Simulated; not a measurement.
Functionals compared on N on the 1x1 (110) surface of 3C silicon carbide (cut with top plane C + Si), one in a 2x2 cell, started at the site 'bridge C-Si (span 3.9 Å)', in the program (plane waves, PAW). The structure was relaxed with PBE; the other rows are single points on it, each with its references at the same level. Cutoff 420 eV (500 eV for r2SCAN).

Model: 49-atom slab, 7.7 Å thick at the start under the adsorbate (thin: gaps and levels are the slab's own), 3x3x1 mesh, Fermi-Dirac 0.01 eV, dipole correction, 24 atoms held, the rest relaxed; no symmetry held; spin-polarised, ending with about 1.0 μB a cell; orders that need a larger cell were not tried, no spin-orbit, no U, no dispersion correction. At the end it is bonded to C + 2 Si. In PBE this state lies 0.08 eV over the lowest of the starts that converged ('top C'). These notes are the PBE run's. r2SCAN: The program's check for a lower electronic state was not made. Adsorption energies are against ½ N2(g). A negative adsorption energy means that the adsorbate is more stable on the surface than in its reference.

```json
[
 {"functional": "PBE", "adsorption energy (eV)": "0.80", "magnetic moment of the cell (μB)": "1.00", "rough cost of the single point": "–"},
 {"functional": "RPBE", "adsorption energy (eV)": "?", "magnetic moment of the cell (μB)": "1.00", "rough cost of the single point": "around 5 core-minutes (rough)"},
 {"functional": "r2SCAN", "adsorption energy (eV)": "0.86", "magnetic moment of the cell (μB)": "1.00", "rough cost of the single point": "about 8 core-minutes (a rough figure)"}
]
```

Task: What belongs in the gaps?

Result: 
- RPBE, adsorption energy (eV): 0.96

The program is an electronic-structure code.
